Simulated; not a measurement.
Cost and result by functional for the adsorption energy of O on the (100) surface of silicon (p(2x2) alternately buckled dimers; a constructed slab, bottom: dihydride, held), one in a cell of 60 Å², started at the site 'bridge Si-Si (span 2.2 Å)', in the program (plane waves, PAW). Single points on the PBE structure, on one kind of machine; costs are rough ratios of the slab run's core time (references not counted) to the cheapest single point. r2SCAN's cost holds its higher cutoff (500 against 420 eV). Differences are taken against r2SCAN for comparison alone: no measured value is at hand, so the table doesn't rank accuracy.

Set-up: 41 atoms, 10.6 Å thick at the start with caps and adatoms under the adsorbate (thin: gaps and levels are the slab's own); mesh 3x3x1; 0.01 eV smearing; dipole correction on; 20 atoms held, the rest relaxed; symmetry of the start imposed; spin-polarised, no spin-orbit, no U, no dispersion correction. The starting moment vanished. At the end it is bonded to 2 Si. In PBE it is, or lies within 0.03 eV of, the lowest of the starts that converged. These notes are the PBE run's. r2SCAN: The program's check for a lower electronic state was not made. Adsorption energies are against ½ O2(g). A negative adsorption energy means that the adsorbate is more stable on the surface than in its reference.

```csv
functional,relative cost,adsorption energy (eV),less r2SCAN (eV)
RPBE,1,-2.91,0.44
r2SCAN,3,-3.36,0.00
PBE (the relaxed run's value),–,-3.15,0.20
```

The values span 0.44 eV, while the single points' costs differ by a factor of roughly 3. Differences are of unrounded values.

The program is a first-principles code.
